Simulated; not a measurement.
System: Hf3N4 (I-43d, No. 220). Method: r²SCAN+rVV10 (PAW).

Run with plane-wave cutoff 500 eV, 8×8×8 k mesh, Fermi–Dirac smearing 0.05 eV, scalar-relativistic PAW data made under PBE.

Cell (relaxed at this level):

```cif
data_Hf12N16
_chemical_formula_sum 'Hf12 N16'
_space_group_name_H-M_alt 'I-43d'
_space_group_IT_number 220
_space_group_name_Hall 'I -4bd 2c 3'
_cell_length_a 6.68600
_cell_length_b 6.68600
_cell_length_c 6.68600
_cell_angle_alpha 90.000
_cell_angle_beta 90.000
_cell_angle_gamma 90.000
loop_
_atom_site_label
_atom_site_type_symbol
_atom_site_symmetry_multiplicity
_atom_site_Wyckoff_symbol
_atom_site_fract_x
_atom_site_fract_y
_atom_site_fract_z
_atom_site_occupancy
Hf1 Hf 12 b 0.12500 0.50000 0.25000 1
N1 N 16 c 0.18384 0.18384 0.18384 1
```
(The calculation used a cell of 14 atoms; values per cell refer to that cell.)

**Question.** Predict the band gap.

**Answer.** 
- band gap: 1.34 eV (on the SCF k mesh)

Measured, for comparison: band gap 1.8 eV (temperature not stated, no zero-point or thermal correction, N 1s X-ray absorption and emission; as tabulated in Yablonskikh et al. (2013), doi:10.1002/pssa.201330338).

Note: the relaxation could not lower the start's symmetry, so the cell can be a saddle point above a distorted one.

Spin–orbit coupling is not included.

Computed values are for the static lattice.

Computing time: roughly 14 core-minutes.
